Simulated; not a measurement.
A geometry from early in the relaxation of a constructed model of the (111) surface of fcc Cu, a pseudomorphic layer of In in the host's stacking (bottom of the slab: a bare face, its two planes held).

```
CELL_PARAMETERS angstrom
      2.56680     0.00000     0.00000
     -1.28340     2.22291     0.00000
      0.00000     0.00000    29.00000
ATOMIC_POSITIONS crystal
  Cu 0.33333 0.66667 0.27715
  Cu 0.66667 0.33333 0.34942
  Cu 0.00000 0.00000 0.42169
  Cu 0.33333 0.66667 0.49396
  Cu 0.66667 0.33333 0.56623
  Cu 0.00000 0.00000 0.63850
  In 0.33333 0.66667 0.72285
```

Model: 7-atom slab, 12.9 Å thick at the start with caps and adatoms (thin: gaps and levels are the slab's own), 17x17x1 mesh, Fermi-Dirac 0.1 eV, dipole correction, one frame; start symmetry kept, larger cells not searched; no spin, no spin-orbit, no U.

Q: Which of the free atoms feel forces over three tenths of the largest in PBE run with an electronic-structure code, and what are they? Held atoms (counted from 1): 1, 2.

A: 

```tsv
atom	Fx (eV/Å)	Fy	Fz
In7	0.00	0.00	0.20
Cu6	0.00	0.00	-0.15
Cu5	0.00	0.00	-0.06
```
